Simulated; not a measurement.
The work function (top / bottom face where they differ) in a series of structures.

Cell A: a sheet of composition In2 laid out as a (101) plane of In (I4/mmm), 2 atoms, oblique cell of 3.37 × 5.91 Å (9.9 Å²), symmetry C2/m within 0.02 Å, 2.8 Å thick under 16 Å of vacuum, in-plane vectors held at the crystal's; planes from bottom to top: In × 2; all atoms within 0.5 Å of the crystal's sites, in a cell too small to show a reconstruction; a model cell; spin state with PBE: run without spin, k-point mesh 28×16×1.
```yaml
crystal:
  lattice:
    - [3.36675, 0.00000, 0.00000]
    - [-5.11932, 2.95456, 0.00000]
    - [0.00000, 0.00000, 18.76163]
  atoms:
    - { symbol: In, position: [0.01809, 0.97545, 0.42444] }
    - { symbol: In, position: [0.99301, 0.63288, 0.57556] }
```

Cell B: a slab of In (I4/mmm) cut along (101), 5 atoms, oblique cell of 3.37 × 5.91 Å (9.9 Å²), symmetry P-1 within 0.02 Å, 11.0 Å thick under 16 Å of vacuum, in-plane vectors held at the crystal's; planes from bottom to top: In × 5; all atoms within 0.5 Å of the crystal's sites, in a cell too small to show a reconstruction; spin state with PBE: run without spin, k-point mesh 28×16×1.
```
CELL_PARAMETERS angstrom
      3.36675     0.00000     0.00000
     -5.11932     2.95456     0.00000
      0.00000     0.00000    27.04651
ATOMIC_POSITIONS crystal
  In 0.04960 0.04094 0.29653
  In 0.01459 0.69312 0.39896
  In 0.00798 0.35585 0.50000
  In 0.00137 0.01858 0.60104
  In 0.96636 0.67075 0.70347
```

Computed with an electronic-structure code (plane waves, PAW), the program's default PAW set, cutoff 420 eV, 500 eV for r2SCAN. The structures are at rest with PBE, within the held lattices; other levels are single points on them. Neutral cells; Fermi-Dirac smearing of at most 0.10 eV in the solids, energies taken to zero width. The lattices are those relaxed with PBE or held as stated, so at other levels the solids can be strained, which adds to the spread. Cells are local rest points, mostly with their start's symmetry. The runs are scalar-relativistic, without spin-orbit coupling. Values are for these cell sizes. A dispersion term ran beside these levels; it doesn't touch the electrons. Vacuum level less Fermi level; the slabs are metallic.

What does r2SCAN give for the work function (top / bottom face where they differ) of each cell (eV)?


| cell | r2SCAN |
|---|---|
| A | 4.08 |
| B | 3.92 |

With r2SCAN the top face's value of A exceeds that of B by 0.16 eV.

And at the other levels?


| cell | PBE |
|---|---|
| A | 3.97 |
| B | 3.85 |

With PBE the top face's value of A exceeds that of B by 0.12 eV.

The program is a code for electronic structure.
